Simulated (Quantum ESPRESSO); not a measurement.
**Sensitivity of a calculation on Pb (Fm-3m, 1 atom in the cell) to its settings**

Space group Fm-3m (No. 225); a = b = c = 4.990 Å, α = β = γ = 90.00°

```
atom  site  symmetry       x       y       z
----  ----  --------  ------  ------  ------
Pb      4a      m-3m  0.0000  0.0000  0.0000
```
(The calculation used a cell of 1 atom; values per cell refer to that cell.)

Base run A: LDA (PZ), PSlibrary ultrasoft (LDA) pseudopotentials (Quantum ESPRESSO 7.5), self-consistent single point.

Its settings: ecutwfc = 55 Ry; ecutrho = 330 Ry; occupations = smearing; smearing = cold; degauss = 0.0073499 Ry; potentials = {Pb: Pb.pz-dn-rrkjus_psl.1.0.0.UPF}; K_POINTS = automatic 11 11 11 0 0 0; conv_thr = 1e-10 Ry.

The starting cell comes from a database of computed structures (which also holds hypothetical and non-ambient phases and stackings), without a prior relaxation at this level. In the base run, with a pressure of about -4 GPa the cell is away from its equilibrium volume at this level.

ΔF is the free energy per atom less that of run A. A dash stands where there is no value to compare (another energy zero or no entropy term, no result, no spin, no clean gap, or a mesh too coarse for one). Absolute energies have different zeros for different potentials, functionals, Hubbard and dispersion terms and are not compared across them.

Runs:
- B: conv_thr: 1e-10 Ry → 7.3e-14 Ry
- C: 1 x 2 x 1 supercell, mesh divided and rounded up; K_POINTS: automatic 11 11 11 0 0 0 → automatic 11 6 11 0 0 0
- D: degauss: 0.0073499 Ry → 0.02205 Ry
- E: lattice scaled by 0.97; ecutwfc: 55 Ry → 33 Ry; ecutrho: 330 Ry → 198 Ry
- F: K_POINTS: automatic 11 11 11 0 0 0 → automatic 6 6 6 1 1 1
- G: degauss: 0.0073499 Ry → 0.058799 Ry
- H: K_POINTS: automatic 11 11 11 0 0 0 → automatic 13 13 13 0 0 0
- I: pseudopotentials: {Pb: Pb.pz-dn-rrkjus_psl.1.0.0.UPF} → {Pb: Pb.pbe-dn-rrkjus_psl.1.0.0.UPF}; input_dft: default → vdw-df-ob86 [optB86b-vdW]
- J: conv_thr: 1e-10 Ry → 1e-05 Ry
- K: mixing_beta: default → 0.2; mixing_mode: default → local-TF
- L: use_all_frac: default → true

```
run  ΔF (meV/atom)  pressure (GPa)  k-points  valence electrons
---  -------------  --------------  --------  -----------------
A             0.00           -4.45        56                 14
B             0.00           -4.45        56                 14
C             0.20           -4.32       204                 28
D              2.1           -4.36        56                 14
E           2601.3         -105.04        56                 14
F             -3.3           -4.12        28                 14
G             1.02           -4.17        56                 14
H              5.1           -4.19        84                 14
I                –           -1.70        56                 14
J             0.01           -4.12        56                 14
K             0.00           -4.45        56                 14
L             0.00           -4.45        56                 14
```

Run E's large negative pressure and high energy are artefacts of its too low cutoff (33 Ry): compressing the lattice alone would raise the pressure. The mesh of run A is not converged to better than about 5 meV/atom (run H), so the smaller energy shifts with smearing (D, G) are not physical trends.

Run C against A: The free energy hardly moves (within 1 meV/atom) and the pressure goes from -4.45 to -4.32 GPa.

Run K against A: The free energy hardly moves (within 1 meV/atom) and the pressure stays at -4.45 GPa.

Run I against A: The pressure goes from -4.45 to -1.70 GPa.
